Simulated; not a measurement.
# The (100) surface of LaB6 in its 1x1 cell (cut with top plane B, bottom plane 4 B), outermost plane spacing 0.83 Å in the ideal cut

These are PBE (plane waves to 420 eV, PAW) values and carry that method's errors.

Set-up: 63 atoms, B54La9, 36.1 Å thick at the start; mesh 9x9x1; 0.1 eV smearing; dipole correction on; all atoms relaxed; start symmetry kept, larger cells not searched; no spin, no spin-orbit, no U.

```
Quantity                                                                                     Result
-----------------------------------------------------------  --------------------------------------
surface energy (mean of two unlike faces)                                                 3.40 J/m²
surface energy before relaxation (mean of two unlike faces)                               3.57 J/m²
work function of the top face                                                               5.58 eV
energy released by relaxation                                                               0.37 eV
cost                                                         about 20 core-minutes (a rough figure)
```
